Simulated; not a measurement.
**Al2Au, response to strain**

Start from Al₂Au (space group Fm-3m, No. 225; a = 6.061 Å; relaxed with 0.1 eV smearing). Axes: x, y, z lie along the cube axes.

Strains are applied to the cell and any free atomic positions relax; under biaxial strain the out-of-plane vector relaxes too.

Calculations: PBE, without spin-orbit coupling.

Candidates:
(a) biaxial strain +2.50 %, plane normal [001], relaxed out of plane
(b) biaxial strain −2.00 %, plane normal [001], relaxed out of plane
(c) biaxial strain +1.50 %, plane normal [001], relaxed out of plane
(d) biaxial strain −1.00 %, plane normal [001], relaxed out of plane

Notes on the quantities. energy relative to the base: free energy F.

Order them by energy relative to the base, highest first.

(a) biaxial strain +2.50 %, plane normal [001], relaxed out of plane (+8.6 meV/atom), (b) biaxial strain −2.00 %, plane normal [001], relaxed out of plane (+5.3 meV/atom), (c) biaxial strain +1.50 %, plane normal [001], relaxed out of plane (+3.1 meV/atom), (d) biaxial strain −1.00 %, plane normal [001], relaxed out of plane (+1.3 meV/atom)

Whether these cells are dynamically stable was not tested.
